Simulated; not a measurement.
Base system: CdTe in the zinc blende structure (space group F-43m, No. 216).

```xyz
2
Lattice="0.0000 3.2790 3.2790 3.2790 0.0000 3.2790 3.2790 3.2790 0.0000" Properties=species:S:1:pos:R:3 pbc="T T T"
Te     4.9186     4.9186     4.9186
Cd     0.0000     0.0000     0.0000
```

Cartesian axes are those of the cell as printed.

Computed with r2SCAN, scalar-relativistic without spin-orbit coupling, earlier PAW set.

Before the change:

| Quantity | Value |
|---|---|
| Electron mass | 0.089 mₑ (at Γ) |

It is then changed as follows: uniaxial stress, 1 GPa compression along z; all other stress components relax to zero.

Q: Estimate the effect on the electron mass.

A: The electron mass (principal values) goes from 0.089 mₑ (at Γ) to 0.091 mₑ along x and y and 0.088 mₑ along z (at Γ): the load makes it slightly anisotropic.

Q: What happens to the strain response?

A: The strain response (xx, yy, zz) amounts to (+2.01, +2.01, −4.85) %.

Spin-orbit coupling, missing from the scalar runs, can matter with Te. The levels and masses belong to the bands next to the band gap. Effective masses come from finite differences of ±0.01 Å⁻¹. Beyond what the load breaks, stability against distortions was not tested.
